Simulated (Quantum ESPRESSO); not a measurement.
Several settings converged on HgTe (cinnabar-type cell, not the ambient zinc-blende phase, which is a semimetal; C2 with one atom displaced, 6 atoms in the cell)

```yaml
crystal:
  lattice:
    - [4.64894, 0.00000, 0.00000]
    - [-2.32447, 4.02610, 0.00000]
    - [0.00000, 0.00000, 10.37678]
  atoms:
    - { symbol: Hg, position: [0.68832, 0.68832, 0.00000] }
    - { symbol: Hg, position: [0.32244, 0.00000, 0.66667] }
    - { symbol: Hg, position: [0.00000, 0.31168, 0.33333] }
    - { symbol: Te, position: [0.51372, 0.51372, 0.50000] }
    - { symbol: Te, position: [0.48628, 0.00000, 0.16667] }
    - { symbol: Te, position: [0.00000, 0.48628, 0.83333] }
```

Base method: LDA (PZ), GBRV 1.5 ultrasoft (LDA) pseudopotentials (plane waves; Quantum ESPRESSO 7.5).

Base settings: ecutwfc = 40 Ry; ecutrho = 200 Ry; occupations = smearing; smearing = fermi-dirac; degauss = 0.00147 Ry; potentials = {Hg: hg_lda_v1.uspp.F.UPF, Te: te_lda_v1.uspp.F.UPF}; K_POINTS = automatic 3 3 1 0 0 0; conv_thr = 1e-10 Ry.

The count of work is k-points × plane waves × bands × iterations; it is no time. 

**The k-point mesh**

The second cell is the first with its lattice scaled by 0.98.

Only quantities that move along the ladder and can be compared are tabulated.

```csv
K_POINTS,free energy less the last step's (meV/atom),energy of the compressed cell less the first (meV/atom),pressure (GPa),largest difference of a force vector from the last step's (eV/Å),gap on the mesh (eV),count of work / last
automatic 2 2 1 0 0 0,203.82,17.06,-0.12,0.065,0.702,0.013
automatic 3 3 1 0 0 0,44.66,-7.56,-2.02,0.021,0.734,0.019
automatic 4 4 2 0 0 0,7.55,-13.69,-2.49,0.022,0.585,0.060
automatic 6 6 3 0 0 0,0.11,-14.92,-2.59,0.003,0.618,0.15
automatic 8 8 3 0 0 0,-0.05,-15.03,-2.59,0.001,0.619,0.25
automatic 10 10 4 0 0 0,0.01,-15.00,-2.59,0.000,0.592,0.51
automatic 13 13 5 0 0 0,0.00,-15.00,-2.59,0.000,0.602,1.0
```

Coarsest K_POINTS that holds the pressure within 0.5 GPa of the last step, with all finer ones: automatic 4 4 2 0 0 0, at 0.060 of the last step's count of work; the step before is off by 0.57 GPa.

Coarsest K_POINTS that holds the forces within 0.01 eV/Å of the last step, with all finer ones: automatic 6 6 3 0 0 0, at 0.15 of the last step's count of work; the step before is off by 0.022 eV/Å.

The gap on the mesh jumps up and down from mesh to mesh; it is no smooth measure of convergence.

**Shifted k-point meshes**

Shifted meshes do not hold Γ, so a gap read on them misses any band edge there.

Only quantities that move along the ladder and can be compared are tabulated.

```tsv
K_POINTS	free energy less the last step's (meV/atom)	pressure (GPa)	largest difference of a force vector from the last step's (eV/Å)	gap on the mesh (eV)	count of work / last
automatic 2 2 1 1 1 1	-45.89	-3.13	0.064	1.829	0.034
automatic 3 3 2 1 1 1	-10.20	-2.70	0.013	1.324	0.13
automatic 5 5 2 1 1 1	-2.84	-2.62	0.014	1.171	0.34
automatic 7 7 3 1 1 1	0.00	-2.59	0.000	0.878	1.0
```

Coarsest K_POINTS that holds the pressure within 0.5 GPa of the last step, with all finer ones: automatic 3 3 2 1 1 1, at 0.13 of the last step's count of work; the step before is off by 0.54 GPa.

Coarsest K_POINTS that holds the free energy within 5 meV/atom: not settled: the last two steps still differ by 2.8 meV/atom, over half the tolerance, so the ladder does not show it.

On the base run: the starting cell comes from a database of computed structures (which also holds hypothetical and non-ambient phases and stackings), without a prior relaxation at this level. Its lattice was rescaled by up to half a per cent. One atom was moved a little off its site on purpose. Spin-orbit coupling is off. Another mesh or the band path of this cell gives a smaller gap, so this value is not converged in the mesh.

Left out of this page: 1 run of the series stopped by limits of time or memory.
